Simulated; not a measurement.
Defect: interstitial Li in CaCl2 (Pnnm), charge state +1. Calculation: PBE, PAW (plane waves to 420 eV).

72-site cell at the relaxed PBE lattice, the Γ point alone, smearing 0.01 eV, spin-restricted, no finite-size correction. No zero-point or tunnelling terms. The charge state is imposed; whether it is stable for some Fermi level was not computed. Sites that were not tried may lie lower.

The step: a direct jump of one Li atom; the atom moves 1.93 Å along (0.00, 0.00, -0.46) of the unit cell; the moving atom starts with neighbours 4 Cl at 2.39 Å and ends with 4 Cl at 2.39 Å. On the band's own sampling the forward barrier is 0.059 eV. Harmonic modes of the moving Li atom alone, all others held, come from finite differences of 0.015 Å. The saddle point's order was not checked, and it lies on a symmetry element of the cell, where a band can be held.

Problem. Give the atom's modes at both geometries.

Solution. start 6.5, 10.5, 10.7 THz; saddle point 0.6i, 5.2 and 11.6 THz.

Problem. What attempt frequency and zero-point change of the barrier follow from these modes alone, and what classical rate at 1000 K?

Solution. ν = (6.5 × 10.5 × 10.7) / (5.2 × 11.6) ≈ 12 THz. The zero-point energy changes the barrier by h/2 × (16.7 − 27.7) THz = -0.023 eV. The classical rate is ν exp(−0.06/0.0862) ≈ 6e12 s⁻¹. This is only a formal figure: kT exceeds the barrier at this temperature, so hops are no longer rare events, as transition-state theory assumes. One atom's modes give a rough prefactor, not that of the whole cell.
